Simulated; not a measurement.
The reference is Co in the hcp (Mg type) structure (space group P6_3/mmc, No. 194; a = 2.494 Å, c = 4.037 Å; ferromagnetic; relaxed with 0.1 eV smearing). Axes: x lies along a and z along c of the hexagonal cell.

Computed with PBE (PAW; 420 eV plane waves; no SOC), earlier PAW set.

One thing is altered: uniaxial stress, 1 GPa compression along x; all other stress components relax to zero.

**Question.** Estimate the effect on the strain response.

**Answer.** The strain response (xx, yy, zz) is (−0.37, +0.16, +0.06) %.

**Question.** Estimate the effect on the energy relative to the base.

**Answer.** The energy hardly moves.

Other magnetic orders, which the real material may have, were not ruled out. Beyond what the load breaks, stability against distortions was not tested.
